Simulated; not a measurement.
Take OsSi (space group P2_13, No. 198) as the base.

```
CELL_PARAMETERS angstrom
      4.78913     0.00000     0.00000
      0.00000     4.78913     0.00000
      0.00000     0.00000     4.78913
ATOMIC_POSITIONS crystal
  Si 0.16441 0.33559 0.66441
  Si 0.33559 0.66441 0.16441
  Si 0.66441 0.16441 0.33559
  Si 0.83559 0.83559 0.83559
  Os 0.87678 0.62322 0.37678
  Os 0.62322 0.37678 0.87678
  Os 0.37678 0.87678 0.62322
  Os 0.12322 0.12322 0.12322
```

Calculations: DFT with PBE, PAW potentials and a 420 eV plane-wave cutoff, no spin-orbit coupling.

Before the change:

```
Quantity              Result
-------------------  -------
Lattice parameter a  4.789 Å
```

Perturbation: a hydrostatic pressure of 100 GPa.

### Question
What does the calculation give for the lattice parameter a after the change?

### Answer
The lattice parameter a drops by 0.376 Å (4.789 Å → 4.413 Å).

Load acts through the strain it causes; cell and atoms are relaxed under it. No phonon test of stability was made. Competing high-pressure phases were not computed.
